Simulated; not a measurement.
## How far PBE and r2SCAN part for PbSe, uniaxial strain ε_yy = −4.33 %

The reference is PbSe in the rock salt structure (space group Fm-3m, No. 225; a = 6.218 Å). Axes: x, y, z lie along the cube axes.

(Cell as relaxed with PBE.)

Levels (PAW): PBE (420 eV, without spin-orbit coupling); r2SCAN (500 eV, scalar-relativistic without spin-orbit coupling).

Each level relaxes its own structure.

```
base                      PBE    r2SCAN
-------------------  --------  --------
volume per atom      30.05 Å³  29.48 Å³
lattice parameter a   6.218 Å   6.178 Å
band gap              0.43 eV   0.67 eV
```

It is then changed as follows: the cell is compressed by 4.33 % along y with no lateral relaxation; the atoms relax in the strained cell.

| quantity | PBE | r2SCAN |
|---|---|---|
| band gap | 0.24 eV | (withheld) |
| stress (xx, yy, zz, yz, xz, xy; compression positive) | (0.54, 6.63, 0.54, 0.00, 0.00, 0.00) GPa | (withheld) |
| shift of the gap caused by the change | -0.20 eV | (withheld) |
| energy relative to the base (free energy F) | +25 meV/atom | (withheld) |

Question: Predict the r2SCAN column.

Answer: 
- band gap, r2SCAN: 0.45 eV
- stress (xx, yy, zz, yz, xz, xy; compression positive), r2SCAN: (0.58, 7.33, 0.58, 0.00, 0.00, 0.00) GPa
- shift of the gap caused by the change, r2SCAN: -0.22 eV
- energy relative to the base (free energy F), r2SCAN: +27 meV/atom

PBE's band gap lies 0.21 eV below r2SCAN's; PBE's shift of the gap caused by the change lies 0.02 eV above r2SCAN's; PBE's energy relative to the base lies 2.1 meV/atom below r2SCAN's. Neither level is exact; r2SCAN is the comparison here, not a measurement.

With Pb present, leaving out spin-orbit coupling can change the band edges. Whether these cells are dynamically stable was not tested. The zero or small gap of PbSe under uniaxial strain ε_yy = −4.33 % can change with the level of theory.
